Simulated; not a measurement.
**A computed series for SiC: pressure series**

Take SiC (space group P6_3mc, No. 186; a = 3.094 Å, c = 10.129 Å) as the base.

Cell and atoms are relaxed at each pressure.

Levels (PAW, earlier PAW set): PBE (420 eV, without spin-orbit coupling); r2SCAN (500 eV, spin-orbit coupling left out).

The base cell above is that of PBE; each level relaxes its own structures.

```json
[
 {"case": "pressure −2 GPa", "band gap, PBE": "2.22 eV", "band gap, r2SCAN": "2.59 eV"},
 {"case": "pressure −1 GPa", "band gap, PBE": "2.22 eV", "band gap, r2SCAN": "…"},
 {"case": "pressure 0.9 GPa", "band gap, PBE": "2.23 eV", "band gap, r2SCAN": "2.60 eV"},
 {"case": "pressure 2.1 GPa", "band gap, PBE": "2.23 eV", "band gap, r2SCAN": "…"},
 {"case": "pressure 4.5 GPa", "band gap, PBE": "2.23 eV", "band gap, r2SCAN": "…"},
 {"case": "pressure 9 GPa", "band gap, PBE": "2.23 eV", "band gap, r2SCAN": "2.61 eV"},
 {"case": "pressure 15 GPa", "band gap, PBE": "2.24 eV", "band gap, r2SCAN": "…"},
 {"case": "pressure 22.5 GPa", "band gap, PBE": "2.24 eV", "band gap, r2SCAN": "2.63 eV"},
 {"case": "pressure 30 GPa", "band gap, PBE": "2.24 eV", "band gap, r2SCAN": "2.64 eV"}
]
```

Question: What belongs in the blanks?

Answer: 
- pressure −1 GPa, band gap, r2SCAN: 2.59 eV
- pressure 2.1 GPa, band gap, r2SCAN: 2.60 eV
- pressure 4.5 GPa, band gap, r2SCAN: 2.60 eV
- pressure 15 GPa, band gap, r2SCAN: 2.62 eV

PBE lies below r2SCAN in every row, by 0.37 eV to 0.40 eV. Near ties aside, they put the cases in the same order.

Load acts through the strain it causes; cell and atoms are relaxed under it. Whether these cells are dynamically stable was not tested. Competing high-pressure phases were not computed.
